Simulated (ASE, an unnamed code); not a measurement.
A thermal frame of NiAl (CsCl type), cell Al27Ni27, begun in the crystal structure [in the CHGNet run: it stayed crystalline; mean temperature 1385 K (target 1430 K); density 5.54 g/cm³, volume +6 % from the start crystal's; mean pressure -0.5 GPa against a target of 0], from MD with the machine-learned potential CHGNet 0.3.0 in ASE at 1430 K. Computed with PBE (plane waves, PAW; the unnamed code).

```yaml
plane_wave_cutoff: 420 eV
k-points: one point, (1/4, 1/4, 1/4)
Fermi-Dirac width: 0.123 eV
spin: not polarised; no spin-orbit coupling
```

A check of the k-sampling: on the last frame of the same run a denser mesh moved the PBE forces by 0.032 eV/Å rms, the static pressure by -0.02 GPa and the free energy by 5 meV/atom.

```
CELL_PARAMETERS angstrom
      8.84934     0.00000     0.00000
      0.00000     8.84934     0.00000
      0.00000     0.00000     8.84934
ATOMIC_POSITIONS crystal
  Al 0.15119 0.12192 0.18352
  Ni 0.98194 0.93561 0.09398
  Al 0.16490 0.09658 0.49273
  Ni 0.00897 0.94355 0.35440
  Al 0.15991 0.12894 0.87798
  Ni 0.99962 0.97926 0.68082
  Al 0.15094 0.45336 0.16974
  Ni 0.97311 0.31435 0.02666
  Al 0.16219 0.45185 0.51716
  Ni 0.98194 0.29686 0.36391
  Al 0.15499 0.47536 0.83488
  Ni 0.98778 0.30032 0.68037
  Al 0.19515 0.80458 0.20526
  Ni 0.99021 0.64696 0.99712
  Al 0.15258 0.76315 0.55126
  Ni 0.95972 0.64785 0.44056
  Al 0.14236 0.85779 0.88910
  Ni 0.95777 0.62300 0.72976
  Al 0.51317 0.12780 0.21879
  Ni 0.34645 0.94936 0.03246
  Al 0.48642 0.13626 0.54905
  Ni 0.34733 0.95226 0.35139
  Al 0.46310 0.12342 0.85035
  Ni 0.34450 0.94123 0.68060
  Al 0.47873 0.46804 0.18962
  Ni 0.32499 0.27683 0.07066
  Al 0.48656 0.46733 0.57724
  Ni 0.34973 0.26255 0.37169
  Al 0.48642 0.46569 0.88108
  Ni 0.29499 0.27133 0.68717
  Al 0.50026 0.77600 0.19885
  Ni 0.32347 0.63406 0.98268
  Al 0.49442 0.77728 0.50383
  Ni 0.32372 0.58994 0.36771
  Al 0.53899 0.84097 0.86262
  Ni 0.35348 0.62597 0.70670
  Al 0.81417 0.15235 0.20287
  Ni 0.68329 0.95869 0.05228
  Al 0.80714 0.14282 0.51560
  Ni 0.63684 0.96636 0.36719
  Al 0.84333 0.09262 0.85567
  Ni 0.65856 0.95454 0.67345
  Al 0.82266 0.47422 0.20548
  Ni 0.68178 0.25707 0.00699
  Al 0.81750 0.48092 0.53455
  Ni 0.62166 0.30410 0.38471
  Al 0.78411 0.47347 0.87934
  Ni 0.65355 0.30172 0.67144
  Al 0.84616 0.79024 0.22417
  Ni 0.66338 0.60904 0.04858
  Al 0.79431 0.82266 0.53319
  Ni 0.67104 0.59770 0.34578
  Al 0.82825 0.81266 0.85942
  Ni 0.64374 0.64656 0.71632
```

Problem. Give the forces on atoms 20, 23, 35, 38, 40, 42, 44, 46, 48, 52 (eV/Å), the static pressure (no kinetic part).

Solution. 
| atom | Fx Fy Fz |
|---|---|
| Ni20 | 0.381 0.759 0.212 |
| Al23 | 1.183 1.199 0.778 |
| Al35 | -2.235 -1.982 1.229 |
| Ni38 | -0.253 0.125 0.479 |
| Ni40 | 1.077 -0.350 0.200 |
| Ni42 | -0.901 2.073 0.666 |
| Ni44 | -1.265 0.654 -0.586 |
| Ni46 | 1.438 0.665 -0.224 |
| Ni48 | 0.887 -0.373 2.185 |
| Ni52 | -1.785 1.781 1.217 |
* **static pressure (no kinetic part)**: 1.17 GPa
